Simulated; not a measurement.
Consider Ti in the hcp (Mg type) structure (space group P6_3/mmc, No. 194; relaxed with 0.1 eV smearing).

```yaml
crystal:
  lattice:
    - [2.86439, 0.00000, 0.00000]
    - [-1.43219, 2.48063, 0.00000]
    - [0.00000, 0.00000, 4.53728]
  atoms:
    - { symbol: Ti, position: [0.66667, 0.33333, 0.75000] }
    - { symbol: Ti, position: [0.33333, 0.66667, 0.25000] }
```

Cartesian axes are those of the cell as printed.

All numbers come from LDA (PAW; 420 eV plane waves; spin-orbit coupling left out).

Strains are applied to the cell and any free atomic positions relax; under biaxial strain the out-of-plane vector relaxes too.

One change was made to it. Results:

| quantity | base | after |
|---|---|---|
| volume per atom | 16.12 Å³ | 16.30 Å³ |
| pressure (mean of the normal stresses, compression positive) | 0.0 GPa | -1.3 GPa |
| band gap | zero | zero |

Problem. Name the change that was made.
A) biaxial strain +1.50 %, plane normal [001], relaxed out of plane
B) biaxial strain −2.50 %, plane normal [001], relaxed out of plane
C) biaxial strain −3.00 %, plane normal [001], relaxed out of plane
D) biaxial strain +1.00 %, plane normal [001], relaxed out of plane
E) biaxial strain +0.50 %, plane normal [001], relaxed out of plane

Solution. D, biaxial strain +1.00 %, plane normal [001], relaxed out of plane. For comparison, the pressure in the other runs: biaxial strain −2.50 %, plane normal [001], relaxed out of plane gives 3.4 GPa; biaxial strain −3.00 %, plane normal [001], relaxed out of plane gives 4.0 GPa; biaxial strain +0.50 %, plane normal [001], relaxed out of plane gives -0.7 GPa; biaxial strain +1.50 %, plane normal [001], relaxed out of plane gives -1.9 GPa.

No phonon test of stability was made. The final runs are not spin-polarised.
